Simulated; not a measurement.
Band offset of SrTiO3/SrZrO3 (001) on SrZrO3 by the potential line-up, from a (001) superlattice of 4 unit cells of SrTiO3 and 4 of SrZrO3 (both in the cubic perovskite type), in-plane lattice that of SrZrO3 strained by -3 %; the cell holds Sr8O24Ti4Zr4 (SrZrO3 held in this type, which need not be the stable form; untilted and non-polar, as the cell's symmetry holds it, where a distortion can lie lower). Offsets are the edge of SrZrO3 less that of SrTiO3.

Methods: PBE (plane waves to 420 eV, PAW); HSE06 (plane waves to 420 eV, PAW). Geometries and values that name no level are of the first. No spin–orbit coupling; the runs are not spin-polarised; PBE gaps are too small against experiment. Its k-point mesh 6×6×1, Fermi–Dirac width 0.01 eV. HSE06 ran on meshes of its own (5×5×5); its edges and gaps are taken over the mesh and over extra points off it, mostly where PBE has its edges.

```
quantity (eV)                                        SrTiO3  SrZrO3
---------------------------------------------------  ------  ------
valence edge over the bulk's mean potential (HSE06)   4.463   4.817
conduction edge over the same (HSE06)                 7.598   9.647
```

In the superlattice the mean electrostatic potential energy in SrZrO3 lies -0.550 eV against that in SrTiO3 (PBE).

Work out the offsets and the type of alignment.

Valence: 4.817 − (4.463) + (-0.550) = -0.19 eV. Conduction: 9.647 − (7.598) + (-0.550) = +1.50 eV. The junction is type I (straddling).
